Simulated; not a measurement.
**ZnSe (zinc blende type) under epitaxial strain on (001)**

In-plane vectors held, the normal and the atoms relaxed at PBE; strains carry about 0.1 % of mesh error. Materials are held in the type named, stable or not.

Levels used, each named beside its values: PBE (plane waves to 420 eV, PAW); r2SCAN (plane waves to 500 eV, PAW); PBE with spin-orbit coupling (plane waves to 420 eV, PAW); HSE06 (plane waves to 420 eV, PAW); HSE06 with spin-orbit coupling (plane waves to 420 eV, PAW). Geometries and values that name no level are of the first. Values not marked SOC have no spin–orbit coupling; PBE gaps are too small against experiment. HSE06 ran on meshes of its own (5×5×4, 5×5×3, 4×4×3); its edges and gaps are taken over the mesh and over extra points off it, mostly where PBE has its edges.

```json
[
 {"in-plane lattice of": "ZnS", "strain a1 (%)": "-5.04", "strain a2 (%)": "-5.04", "strain along the normal (%)": "+5.54", "PBE gap (eV)": "1.14", "HSE06 gap (eV)": "2.26", "HSE06+SOC gap (eV)": "2.11"},
 {"in-plane lattice of": "BeTe -3 %", "strain a1 (%)": "-4.16", "strain a2 (%)": "-4.16", "strain along the normal (%)": "+4.59", "PBE gap (eV)": "1.15", "HSE06 gap (eV)": "2.27", "HSE06+SOC gap (eV)": "2.14"},
 {"in-plane lattice of": "ZnS +2 %", "strain a1 (%)": "-3.14", "strain a2 (%)": "-3.14", "strain along the normal (%)": "+3.48", "PBE gap (eV)": "1.16", "HSE06 gap (eV)": "2.27", "HSE06+SOC gap (eV)": "2.14"},
 {"in-plane lattice of": "ZnSe -2 %", "strain a1 (%)": "-1.99", "strain a2 (%)": "-1.99", "strain along the normal (%)": "+2.22", "PBE gap (eV)": "1.16", "HSE06 gap (eV)": "2.27", "HSE06+SOC gap (eV)": "2.14"},
 {"in-plane lattice of": "Ge -2 %", "strain a1 (%)": "-1.42", "strain a2 (%)": "-1.42", "strain along the normal (%)": "+1.59", "PBE gap (eV)": "1.16", "HSE06 gap (eV)": "2.27", "HSE06+SOC gap (eV)": "2.14"},
 {"in-plane lattice of": "BeTe", "strain a1 (%)": "-1.20", "strain a2 (%)": "-1.20", "strain along the normal (%)": "+1.34", "PBE gap (eV)": "1.16", "HSE06 gap (eV)": "2.27", "HSE06+SOC gap (eV)": "2.14"},
 {"in-plane lattice of": "BeTe +1 %", "strain a1 (%)": "-0.21", "strain a2 (%)": "-0.21", "strain along the normal (%)": "+0.23", "PBE gap (eV)": "1.15", "HSE06 gap (eV)": "2.26", "HSE06+SOC gap (eV)": "2.13"},
 {"in-plane lattice of": "GaAs", "strain a1 (%)": "+0.26", "strain a2 (%)": "+0.26", "strain along the normal (%)": "-0.30", "PBE gap (eV)": "1.13", "HSE06 gap (eV)": "2.23", "HSE06+SOC gap (eV)": "–"},
 {"in-plane lattice of": "Ge", "strain a1 (%)": "+0.59", "strain a2 (%)": "+0.59", "strain along the normal (%)": "-0.68", "PBE gap (eV)": "1.10", "HSE06 gap (eV)": "2.20", "HSE06+SOC gap (eV)": "–"},
 {"in-plane lattice of": "Ge +1 %", "strain a1 (%)": "+1.60", "strain a2 (%)": "+1.60", "strain along the normal (%)": "-1.83", "PBE gap (eV)": "1.02", "HSE06 gap (eV)": "2.11", "HSE06+SOC gap (eV)": "2.01"},
 {"in-plane lattice of": "BeTe +3 %", "strain a1 (%)": "+1.77", "strain a2 (%)": "+1.77", "strain along the normal (%)": "-2.03", "PBE gap (eV)": "1.01", "HSE06 gap (eV)": "2.10", "HSE06+SOC gap (eV)": "2.00"},
 {"in-plane lattice of": "ZnSe +2 %", "strain a1 (%)": "+2.01", "strain a2 (%)": "+2.01", "strain along the normal (%)": "-2.31", "PBE gap (eV)": "0.99", "HSE06 gap (eV)": "2.08", "HSE06+SOC gap (eV)": "1.98"},
 {"in-plane lattice of": "MgSe", "strain a1 (%)": "+4.58", "strain a2 (%)": "+4.58", "strain along the normal (%)": "-5.38", "PBE gap (eV)": "0.80", "HSE06 gap (eV)": "1.87", "HSE06+SOC gap (eV)": "–"},
 {"in-plane lattice of": "ZnTe -1 %", "strain a1 (%)": "+6.72", "strain a2 (%)": "+6.72", "strain along the normal (%)": "-8.05", "PBE gap (eV)": "0.65", "HSE06 gap (eV)": "–", "HSE06+SOC gap (eV)": "–"}
]
```
